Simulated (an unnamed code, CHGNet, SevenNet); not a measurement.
## NiAs-type CoSb: properties by level of theory

```json
[
 {"level (code)": "CHGNet 0.3.0 (CHGNet)", "lattice constant a (Å)": "3.972", "lattice parameter c (Å)": "5.091"},
 {"level (code)": "SevenNet-0 (SevenNet)", "lattice constant a (Å)": "3.874", "lattice parameter c (Å)": "5.214"},
 {"level (code)": "LDA (unnamed code)", "lattice constant a (Å)": "3.789", "lattice parameter c (Å)": "5.081"},
 {"level (code)": "PBEsol (unnamed code)", "lattice constant a (Å)": "3.825", "lattice parameter c (Å)": "5.119"},
 {"level (code)": "r²SCAN (unnamed code)", "lattice constant a (Å)": "3.848", "lattice parameter c (Å)": "5.154"}
]
```

The unnamed code's density-functional and Hartree–Fock values are scalar-relativistic unless marked +SOC, with PAW data made under PBE.

The crystal itself was run without spin with LDA, PBEsol, r²SCAN.

Static lattice: no zero-point or thermal effects.

The unnamed code is a first-principles code.
